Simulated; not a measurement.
End structure of a constructed model of the (0001) surface of 4H silicon carbide, Si-terminated, 2x2 Si adatom at T1 (bottom of the slab: 4 H on 4 bottom sites):

```xyz
37
Lattice="6.1882 0.0000 0.0000 -3.0941 5.3591 0.0000 0.0000 0.0000 28.0000" Properties=species:S:1:pos:R:3 pbc="T T T"
C      0.0000     0.0000     9.2897
C      3.0941     0.0000     9.2897
C     -1.5470     2.6796     9.2897
C      1.5470     2.6796     9.2897
Si     1.5470     0.8932     9.9239
Si     4.6411     0.8932     9.9239
Si     0.0000     3.5727     9.9239
Si     3.0941     3.5727     9.9239
C      1.5457     0.8924    11.8236
C      4.6425     0.8924    11.8236
C      0.0000     3.5727    11.8191
C      3.0941     3.5743    11.8236
Si     0.0000     0.0000    12.4657
Si     3.0941    -0.0011    12.4510
Si    -1.5461     2.6801    12.4510
Si     1.5461     2.6801    12.4510
C      0.0000     0.0000    14.3798
C      3.0941    -0.0011    14.3439
C     -1.5461     2.6801    14.3439
C      1.5461     2.6801    14.3439
Si     0.0000     1.7985    14.9898
Si     3.0941     1.7864    14.9755
Si    -1.5365     4.4599    14.9898
Si     1.5365     4.4599    14.9898
C      0.0000     1.7984    16.9074
C      3.0941     1.7864    16.8824
C     -1.5366     4.4599    16.9074
C      1.5366     4.4599    16.9074
Si     0.0000     0.0000    17.5460
Si     3.0941     0.0182    17.5258
Si    -1.5628     2.6705    17.5258
Si     1.5628     2.6705    17.5258
H      0.0000     0.0000     8.1867
H      3.0941     0.0021     8.1868
H     -1.5488     2.6785     8.1868
H      1.5488     2.6785     8.1868
Si     0.0000     0.0000    19.8481
```

Set-up: 37 atoms, 11.7 Å thick at the start with caps and adatoms (thin: gaps and levels are the slab's own); mesh 3x3x1; 0.025 eV smearing; dipole correction on; single point; on the structure that PBE left under its start's symmetry; no spin, no spin-orbit, no U. In PBE it lies 0.61 eV a 1x1 cell over the lowest computed structure of the same composition (2x2 Si adatom at H3).

**Question.** Give the gap of the slab on its k-mesh at the level HSE06, at the PBE geometry.

**Answer.** 0.56 eV

**Question.** Give the highest filled level below the top vacuum level at the level HSE06, at the PBE geometry.

**Answer.** 5.71 eV
